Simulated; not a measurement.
## SiC (model structure, started from the alpha GeTe type, Fm-3m, No. 225, 2 atoms in the cell): properties by level of theory

| level (code) | lattice parameter a (Å) | formation enthalpy (eV/atom) |
|---|---|---|
| PBE | 4.058 | 0.534 |
| PBEsol | 4.034 | 0.393 |
| PBE-D3(BJ) | 4.016 | 0.384 |
| r²SCAN | 4.027 | 0.524 |

The program's density-functional and Hartree–Fock values are scalar-relativistic unless marked +SOC, with PAW data made under PBE.

A model structure was made by putting elements into a prototype or built by hand; it is no filed structure, need not be a known phase, and can be a saddle point held by its symmetry.

The program is an electronic-structure code.
